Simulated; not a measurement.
Input and output of a self-consistent single point for Ta (Im-3m, 1 atom in the cell) (unnamed code).

Method: PBE, norm-conserving files (source: dft) (plane waves; the unnamed code).

The change in words: lattice scaled by 0.98; basis.ecutwfc: 420 eV → 1000 eV; hamiltonian.pseudopotentials: {kind: paw} (the program's default PAW files) → {kind: nc, source: dft}. Reference geometry:
```xyz
1
Lattice="-1.6583 1.6583 1.6583 1.6583 -1.6583 1.6583 1.6583 1.6583 -1.6583" Properties=species:S:1:pos:R:3 pbc="T T T"
Ta     0.0000     0.0000     0.0000
```

Reference input (self-consistent single point, DFT, PBE, plane waves, PAW files): basis.ecutwfc = 420 eV; kpoints.mp_grid.grid = 14 14 14; hamiltonian.xc = pbe; hamiltonian.pseudopotentials = {kind: paw} (the program's default PAW files); scf.occupations.method = gaussian; scf.occupations.width = 0.1 eV. This run's input differs from it in these lines:

Unnamed-code input:
```diff
@@ -2,5 +2,5 @@
   lattice:
-    - [-1.65825000, 1.65825000, 1.65825000]
-    - [1.65825000, -1.65825000, 1.65825000]
-    - [1.65825000, 1.65825000, -1.65825000]
+    - [-1.62508500, 1.62508500, 1.62508500]
+    - [1.62508500, -1.62508500, 1.62508500]
+    - [1.62508500, 1.62508500, -1.62508500]
   atoms:
@@ -8,3 +8,3 @@
 basis:
-  ecutwfc: 420.0
+  ecutwfc: 1000.0
 kpoints:
@@ -13,3 +13,3 @@
   xc: pbe
-  pseudopotentials: { paw: { folder: ./paw }, kind: paw }
+  pseudopotentials: { kind: nc, source: dft }
 scf:
```

Output, abridged:

```
SCF iter   1: F=—  HF=-8067.047911 eV  |F-HF|=—  |Δ(HF+E_count)|=         —  Δρ=4.45e-2  dr2=3.62e-1  ethr=3.10e-3  ⟨swp⟩=5.0  Hψ=8048  notcnv=0
all-band conjugate gradients solve this SCF's bands
preconditioner: auto → Kerker (q_TF=auto, 2.942 Å⁻¹)
SCF iter   2: F=—  HF=-8066.961022 eV  |F-HF|=—  |Δ(HF+E_count)|=   8.69e-2  Δρ=2.70e-2  dr2=1.31e-1  ethr=1.34e-3  ⟨swp⟩=2.0  Hψ=3133  notcnv=0  defer=31
SCF iter   3: F=—  HF=-8066.917849 eV  |F-HF|=—  |Δ(HF+E_count)|=   4.32e-2  Δρ=4.80e-3  dr2=1.82e-3  ethr=4.84e-4  ⟨swp⟩=2.1  Hψ=3510  notcnv=0  defer=35
SCF iter   4: F=—  HF=-8066.917550 eV  |F-HF|=—  |Δ(HF+E_count)|=   3.00e-4  Δρ=5.84e-4  dr2=1.17e-5  ethr=6.74e-6  ⟨swp⟩=2.1  Hψ=3154  notcnv=0  defer=35
SCF iter   5: F=—  HF=-8066.917550 eV  |F-HF|=—  |Δ(HF+E_count)|=   4.46e-7  Δρ=9.37e-5  dr2=5.72e-7  ethr=4.34e-8  ⟨swp⟩=2.3  Hψ=3094  notcnv=0  defer=35
SCF iter   6: F=-8066.917550 eV  HF=-8066.917550 eV  |F-HF|=3.81e-9  |Δ(HF+E_count)|=   2.86e-7  Δρ=1.21e-5  dr2=1.12e-8  ethr=3.70e-10  ⟨swp⟩=6.7  Hψ=8582  notcnv=0
SCF 1 converged in 6 iterations: F = -8066.917550 eV  dr2 = 1.12e-8
Free energy (F): -8066.917550 eV
Internal energy: -8066.912416 eV  (E = F + TS)
E sigma→0 (E₀):  -8066.914983 eV
Entropy (-TS):   -0.005134 eV (-5.134 meV/atom)
Fermi energy:    28.158138 eV
--- Forces (eV/Å), atoms counted from 1 ---
  atom   1  Ta     0.00000000    -0.00000000     0.00000000
--- Stress (GPa, compression-positive) ---
       14.100942      -0.000000       0.000000
        0.000000      14.100942       0.000000
        0.000000      -0.000000      14.100942
  P = ⅓ Tr σ = 14.1009 GPa (141.009 kbar)
  The stress holds the Pulay correction. Without it, at fixed plane waves, as pw.x and ABINIT print it: P = 14.0713 GPa
```

The run converged in 6 iterations. Against the reference run the pressure goes from 0.46 to 14.10 GPa.

The starting cell has typed, rounded lattice constants, without a prior relaxation at this level. Its lattice was rescaled by up to half a per cent. For this run, on top of that: lattice scaled by 0.98. Spin polarisation is off. The unnamed code's pressure includes its estimate of the finite-basis (Pulay) stress.
